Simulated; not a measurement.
Start of a relaxation of fcc Cu (0 0 1) on anatase TiO2 (0 0 1) (film strained to the substrate, started from cuts of the bulks and a machine-learned relaxation; slabs Ti8O16 and Cu12, which can lie off the formulas), prepared with a machine-learned potential:…

```yaml
crystal:
  lattice:
    - [3.79876, 0.00000, 0.01537]
    - [0.00000, 3.79876, 0.02135]
    - [1.07426, 0.48949, 30.25238]
  atoms:
    - { symbol: Ti, position: [0.49595, 0.03790, 0.04169] }
    - { symbol: Ti, position: [0.93045, 0.98056, 0.28254] }
    - { symbol: O, position: [0.42593, 0.97799, 0.29660] }
    - { symbol: O, position: [0.48671, 0.53724, 0.05451] }
    - { symbol: O, position: [0.99642, 0.04843, 0.02500] }
    - { symbol: O, position: [0.47775, 0.02582, 0.10618] }
    - { symbol: Ti, position: [0.94843, 0.49422, 0.20191] }
    - { symbol: Ti, position: [0.47098, 0.52283, 0.12114] }
    - { symbol: O, position: [0.96807, 0.51958, 0.13480] }
    - { symbol: O, position: [0.94394, 0.99231, 0.21574] }
    - { symbol: O, position: [0.45226, 0.49633, 0.18707] }
    - { symbol: O, position: [0.93413, 0.48333, 0.26792] }
    - { symbol: Ti, position: [0.40597, 0.97349, 0.36295] }
    - { symbol: Ti, position: [0.80138, 0.94007, 0.60442] }
    - { symbol: O, position: [0.27380, 0.93182, 0.62214] }
    - { symbol: O, position: [0.40156, 0.47133, 0.37758] }
    - { symbol: O, position: [0.90999, 0.97597, 0.34882] }
    - { symbol: O, position: [0.38574, 0.96272, 0.42973] }
    - { symbol: Ti, position: [0.85263, 0.45119, 0.52479] }
    - { symbol: Ti, position: [0.38161, 0.46083, 0.44374] }
    - { symbol: O, position: [0.87492, 0.45826, 0.45870] }
    - { symbol: O, position: [0.85239, 0.94869, 0.53985] }
    - { symbol: O, position: [0.35790, 0.45358, 0.51079] }
    - { symbol: O, position: [0.78474, 0.43931, 0.59124] }
    - { symbol: Cu, position: [0.60176, 0.76495, 0.74081] }
    - { symbol: Cu, position: [0.09482, 0.26875, 0.74078] }
    - { symbol: Cu, position: [0.11527, 0.77116, 0.68607] }
    - { symbol: Cu, position: [0.61481, 0.27538, 0.68779] }
    - { symbol: Cu, position: [0.55369, 0.73899, 0.85071] }
    - { symbol: Cu, position: [0.05226, 0.23825, 0.85038] }
    - { symbol: Cu, position: [0.07651, 0.75376, 0.79586] }
    - { symbol: Cu, position: [0.57335, 0.25300, 0.79552] }
    - { symbol: Cu, position: [0.51545, 0.71456, 0.95848] }
    - { symbol: Cu, position: [0.01516, 0.22080, 0.96057] }
    - { symbol: Cu, position: [0.03330, 0.72224, 0.90551] }
    - { symbol: Cu, position: [0.53305, 0.22538, 0.90538] }
```

Method: PBE (plane waves to 420 eV, PAW). Spin–orbit coupling is left out; the runs are not spin-polarised. Its k-point mesh 8×8×1, Fermi–Dirac width 0.05 eV.

Held fixed: cell quantities a, b, gamma; free forces relaxed under 0.04 eV/Å.

Task: What does it relax into, and how much energy is released?

Result: The energy falls by 0.351 eV, and the end has space group P1.

```yaml
crystal:
  lattice:
    - [3.79836, -0.00064, 0.05703]
    - [-0.00071, 3.79761, 0.09563]
    - [1.40544, 1.08008, 30.35793]
  atoms:
    - { symbol: Ti, position: [0.52073, 0.12529, 0.04460] }
    - { symbol: Ti, position: [0.90048, 0.00694, 0.28308] }
    - { symbol: O, position: [0.39322, 0.99915, 0.29688] }
    - { symbol: O, position: [0.50527, 0.61929, 0.05686] }
    - { symbol: O, position: [0.02026, 0.13344, 0.02916] }
    - { symbol: O, position: [0.48848, 0.09355, 0.10886] }
    - { symbol: Ti, position: [0.93883, 0.54636, 0.20325] }
    - { symbol: Ti, position: [0.47801, 0.58591, 0.12343] }
    - { symbol: O, position: [0.97173, 0.57958, 0.13681] }
    - { symbol: O, position: [0.93137, 0.03931, 0.21680] }
    - { symbol: O, position: [0.44599, 0.55332, 0.18892] }
    - { symbol: O, position: [0.90783, 0.51375, 0.26903] }
    - { symbol: Ti, position: [0.36076, 0.96748, 0.36291] }
    - { symbol: Ti, position: [0.74451, 0.84885, 0.60137] }
    - { symbol: O, position: [0.22630, 0.84134, 0.61683] }
    - { symbol: O, position: [0.35369, 0.46030, 0.37696] }
    - { symbol: O, position: [0.86763, 0.97488, 0.34911] }
    - { symbol: O, position: [0.32736, 0.93493, 0.42918] }
    - { symbol: Ti, position: [0.78102, 0.38779, 0.52255] }
    - { symbol: Ti, position: [0.32080, 0.42814, 0.44274] }
    - { symbol: O, position: [0.81350, 0.42085, 0.45707] }
    - { symbol: O, position: [0.77792, 0.88069, 0.53711] }
    - { symbol: O, position: [0.28782, 0.39473, 0.50917] }
    - { symbol: O, position: [0.73814, 0.35534, 0.58912] }
    - { symbol: Cu, position: [0.66602, 0.77855, 0.73868] }
    - { symbol: Cu, position: [0.16541, 0.27788, 0.73986] }
    - { symbol: Cu, position: [0.19523, 0.80725, 0.68132] }
    - { symbol: Cu, position: [0.69193, 0.30427, 0.68653] }
    - { symbol: Cu, position: [0.61048, 0.72309, 0.85034] }
    - { symbol: Cu, position: [0.11027, 0.22273, 0.85107] }
    - { symbol: Cu, position: [0.13799, 0.75062, 0.79490] }
    - { symbol: Cu, position: [0.63772, 0.25022, 0.79564] }
    - { symbol: Cu, position: [0.55654, 0.66897, 0.95944] }
    - { symbol: Cu, position: [0.05440, 0.16609, 0.96468] }
    - { symbol: Cu, position: [0.08284, 0.69544, 0.90611] }
    - { symbol: Cu, position: [0.58257, 0.19474, 0.90730] }
```
